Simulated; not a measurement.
Take AlAs in the wurtzite structure (space group P6_3mc, No. 186; a = 4.003 Å, c = 6.581 Å; a model cell, its experimental status unchecked) as the base.

The other end (x = 1) is GaAs in the wurtzite structure (space group P6_3mc, No. 186; a model cell, its experimental status unchecked): 22.64 Å³/atom, gap 0.43 eV; this end may not be an ambient phase.

Computed with PBEsol, scalar-relativistic without spin-orbit coupling.

Base values:

The valence-band top at Γ comes out as 0.00, 0.00, -0.13 eV and the band gap is 1.64 eV.

Now apply this change: a fraction x = 0.75 of the Al sites is given to Ga, ordered in a cell of 8 atoms (starting symmetry Cm) and fully relaxed.

Starting cell:

```
CELL_PARAMETERS angstrom
     -3.99487     0.00000     0.00000
      0.00000    -6.91932     0.00000
      1.99743     3.45966     6.56664
ATOMIC_POSITIONS crystal
  Ga 0.99992 0.33326 0.99984
  Ga 0.49992 0.83326 0.99984
  Al 0.24992 0.91659 0.49984
  Ga 0.74992 0.41659 0.49984
  As 0.81268 0.14601 0.62536
  As 0.31268 0.64601 0.62536
  As 0.06268 0.72934 0.12536
  As 0.56268 0.22934 0.12536
```

Problem. Predict the new deviation of the volume from the linear, valence-band top at Γ and band gap.

Solution. The deviation of the volume from the linear (Vegard-type) interpolation is 0.0 %; the valence-band top at Γ (three highest levels, from the VBM) goes from 0.00, 0.00, -0.13 eV to 0.00, -0.01, -0.19 eV; the band gap falls by 1.022 eV to 0.61 eV.

Each cell is one ordered arrangement of few atoms, which overstates ordering effects compared with a random alloy. No phonon test of stability was made. This is not the structure that AlAs has at room temperature and ambient pressure. This is not the structure that GaAs has at room temperature and ambient pressure.
